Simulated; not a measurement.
## Effort and miss along a sweep of vacuum between outermost atoms (Å): a (001) slab of Zr (cut from a parent of space group no. 194; 4 atoms in the cell)

```xyz
4
Lattice="3.2194 0.0000 0.0000 -1.6097 2.7881 0.0000 0.0000 0.0000 17.7689" Properties=species:S:1:pos:R:3 pbc="T T T"
Zr    -0.0064     0.0124    12.7313
Zr     0.0139    -0.0071     7.6128
Zr    -0.0163     1.8695     5.0217
Zr     1.6185     0.9134    10.1722
```

Method: LDA (PW92), default PAW files made with PBE (plane waves).

Base settings: basis.ecutwfc = 30.9 Ry; kpoints.mp_grid.grid = 7 7 1; hamiltonian.xc = lda; hamiltonian.pseudopotentials = {kind: paw} (the program's default PAW files); scf.occupations.method = gaussian; scf.occupations.width = 0.02 Ry.

Misses are taken against the tightest run, 28.0, which need not be fully converged itself. The energy is the free energy per atom.

The count of work is k-points × plane waves × bands × iterations; it is no time, and leaves out set-up, grids and terms that scale otherwise. 

The starting cell was generated: these elements placed on a structure prototype, without a prior relaxation; it need not be a known phase or ordering of this composition. The slab is cut from that crystal, and its faces are unrelaxed. Its atoms were displaced at random.

The runs (vacuum between outermost atoms (Å)): 3.0 | 4.0 | 5.0 | 6.0 | 8.0 | 10.0 | 10.1 | 12.0 | 15.0 | 18.0 | 22.0 | 28.0.

Question: Which is the coarsest setting among those run that, with all tighter ones, holds the energy within 5 meV/atom of the reference, and what does it save?

Answer: 8.0, off by 1.3 meV/atom; it needs 0.44 of the reference's count of work.

Question: What does the step from 3.0 to 22.0 buy?

Answer: It takes the miss in the energy from 480 to 0.00 meV/atom, for 2.4 times the count of work.

```csv
vacuum between outermost atoms (Å),energy less reference (meV/atom),largest difference in the force on any atom (eV/Å),count of work / reference
3.0,-476.89,1.162,0.34
4.0,-231.30,1.048,0.38
5.0,-82.72,0.489,0.36
6.0,-24.57,0.186,0.44
8.0,-1.32,0.019,0.44
10.0,-0.05,0.002,0.50
10.1,-0.04,0.002,0.50
12.0,0.01,0.000,0.55
15.0,0.01,0.000,0.64
18.0,0.01,0.000,0.72
22.0,0.00,0.000,0.83
28.0,0.00,0.000,1.0
```

Keys are those of the program.
